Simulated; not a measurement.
# Variants of one calculation on HfO₂ (Fm-3m, 3 atoms in the cell)

```
CELL_PARAMETERS angstrom
      0.00000     2.47104     2.47104
      2.47104     0.00000     2.47104
      2.47104     2.47104     0.00000
ATOMIC_POSITIONS crystal
  Hf 0.00000 0.00000 0.00000
  O  0.75000 0.75000 0.75000
  O  0.25000 0.25000 0.25000
```

Base run A: PBE0, PAW files made with PBE, self-consistent single point.

Its settings: basis.ecutwfc = 420 eV; kpoints.mp_grid.grid = 8 8 8; hamiltonian.xc = pbe0; hamiltonian.pseudopotentials = {kind: paw} (the program's default PAW files); scf.occupations.method = gaussian; scf.occupations.width = 0.02 eV.

The starting cell comes from a database of computed structures (which also holds hypothetical and non-ambient phases and stackings), without a prior relaxation at this level. Its lattice was rescaled by a random factor within 2.5 % of one. Spin-orbit coupling is off. In the base run, with a pressure of about 22 GPa the cell is away from its equilibrium volume at this level. The program's pressure includes its estimate of the finite-basis (Pulay) stress.

ΔF is the free energy per atom less that of run A. A dash stands where there is no value to compare (another energy zero or no entropy term, no result, no spin, no clean gap, or a mesh too coarse for one). Absolute energies have different zeros for different potentials, functionals, Hubbard and dispersion terms and are not compared across them.

The gap on the mesh is taken only from the k-points sampled. The shifted mesh of run D misses the band edges that run A finds, so its larger gap is a sampling effect and no change in the material's gap.

```tsv
run	change	ΔF (meV/atom)	pressure (GPa)	gap on the mesh (eV)	k-points
A	base	0.00	21.76	6.361	29
B	hamiltonian.xc: pbe0 → pbe [PBE]	–	27.93	3.970	29
C	hamiltonian.xc: pbe0 → hse06 [HSE06]	–	21.54	5.608	29
D	kpoints.mp_grid.shift: default → 0.5 0.5 0.5	0.00	21.75	6.560	60
E	scf.convergence.dr2_threshold: default (1e-07 eV) → 1e-10 eV	0.00	21.76	6.361	29
F	scf.mixing.algorithm: default (the program chose MSR1) → broyden; scf.mixing.beta: default → 0.7	0.00	21.75	6.361	29
G	scf.mixing.preconditioner: default (the program chose none) → kerker; scf.mixing.q_tf: default → 0.2	0.00	21.76	6.361	29
H	basis.precision: default → f64	0.00	21.76	6.361	29
```

Run D against A: The free energy stays essentially unchanged (within 1 meV/atom), the pressure hardly changes (21.76 to 21.75 GPa) and the gap on the mesh goes from 6.361 to 6.560 eV.

Run B against A: The pressure goes from 21.76 to 27.93 GPa and the gap on the mesh goes from 6.361 to 3.970 eV.

Keys are those of the program.
